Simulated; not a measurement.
**A computed series for BeS: response to strain**

The reference is BeS in the zinc blende structure (space group F-43m, No. 216; a = 4.8380 Å). Axes: x, y, z lie along the cube axes.

Strains are applied to the cell and any free atomic positions relax; under biaxial strain the out-of-plane vector relaxes too.

Levels (PAW): PBEsol (420 eV, no spin-orbit coupling); r2SCAN (500 eV, no SOC); HSE06 (420 eV, no spin-orbit coupling).

Band gaps by level, all at the geometries relaxed with PBEsol:

| case | PBEsol | r2SCAN | HSE06 |
|---|---|---|---|
| base | 2.91 eV | 3.55 eV | 4.04 eV |
| biaxial strain −0.41 %, plane normal [001], relaxed out of plane | 2.86 eV | 3.50 eV | 4.00 eV |
| uniaxial strain ε_xx = −4.29 % | 2.42 eV | 3.05 eV | 3.54 eV |
| uniaxial strain ε_zz = −3.27 % | 2.54 eV | 3.17 eV | 3.66 eV |
| tensor shear ε_xz = +0.57 % | 2.86 eV | 3.49 eV | 3.99 eV |
| strain tensor (xx, yy, zz, yz, xz, xy) = (−0.22, −0.67, −1.68, +0.96, +0.45, −1.33) % | 2.60 eV | 3.22 eV | 3.72 eV |

Single points use the geometry relaxed with PBEsol. HSE06 gaps are upper bounds (no full band path). No phonon test of stability was made.
